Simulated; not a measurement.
**Rutile FeF2**

These are r²SCAN (hard PAW) values and carry that method's errors.

Settings: plane-wave cutoff 1060 eV, 8×8×12 k mesh (along the axes of the cell as run), Fermi–Dirac smearing 0.05 eV, ferromagnetic start, spin-polarised with parallel moments.

Cell (relaxed at this level):

```yaml
crystal:
  lattice:
    - [4.65630, 0.00000, 0.00000]
    - [0.00000, 4.65630, 0.00000]
    - [0.00000, 0.00000, 3.33823]
  atoms:
    - { symbol: Fe, position: [0.00000, 0.00000, 0.00000] }
    - { symbol: Fe, position: [0.50000, 0.50000, 0.50000] }
    - { symbol: F, position: [0.30117, 0.30117, 0.00000] }
    - { symbol: F, position: [0.69883, 0.69883, 0.00000] }
    - { symbol: F, position: [0.19883, 0.80117, 0.50000] }
    - { symbol: F, position: [0.80117, 0.19883, 0.50000] }
```

For rutile FeF2, the band gap comes out as 1.14 eV (on the SCF k mesh).

Measured, for comparison: band gap 3.4 eV (temperature not stated, no zero-point or thermal correction; as tabulated in Kim et al. (2020), doi:10.1038/s41597-020-00723-8). Computed (rounded) less measured: band gap -2.26 eV.

Note: the magnetic order was assumed, not searched for or taken from measurement; the relaxation could not lower the start's symmetry, so the cell can be a saddle point above a distorted one.

Static lattice: no zero-point or thermal effects.

Cost on a shared machine: about 26 core-minutes (a rough figure).

The program is a first-principles code.
